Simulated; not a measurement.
What biaxial strain −0.50 %, plane normal [001], relaxed out of plane does to Li2S

Base system: Li2S in the anti-fluorite structure (space group Fm-3m, No. 225; a = 5.6549 Å). Axes: x, y, z lie along the cube axes.

Perturbation: biaxial strain −0.50 %, plane normal [001], relaxed out of plane (Cartesian); in-plane vectors clamped, the third vector and the atoms free.

The values are results of DFT with PBEsol, PAW potentials and a 420 eV plane-wave cutoff, without spin-orbit coupling, not measurements. k-mesh 10×10×10 (Γ-centred); smearing 0.05 eV (Fermi–Dirac).

The volume per atom shrinks by 0.11 Å³ to 14.96 Å³ and the space group goes from Fm-3m (No. 225) to I4/mmm (No. 139). The energy stays essentially unchanged and the pressure (mean of the normal stresses, compression positive) goes from zero to 0.32 GPa. The band gap drops by 0.025 eV (3.20 eV → 3.18 eV) and the gap character comes out as indirect, Γ → X. The smallest direct gap grows by 0.03 eV, from 4.21 eV to 4.24 eV and the electron mass stays 0.62 mₑ along k, 0.33 mₑ across (at X). The valence-band top at Γ (three highest levels, from the VBM) goes from 0.00, 0.00, 0.00 eV to 0.00, 0.00, -0.03 eV and the valley order (the lowest conduction-band minima on the path, energy above the VBM, named in the base's zone) goes from X along ⟨100⟩ 3.20 eV; Γ 4.21 eV to X along [100] 3.18 eV; X along [001] 3.21 eV; Γ 4.24 eV. The out-of-plane strain amounts to +0.25 % and the mean in-plane stress (compression positive) amounts to +0.5 GPa.

Effective masses come from finite differences of ±0.01 Å⁻¹. Along k means along the line from Γ to the band edge. No phonon test of stability was made. Labels are those of the standard path for the cell's own space group.
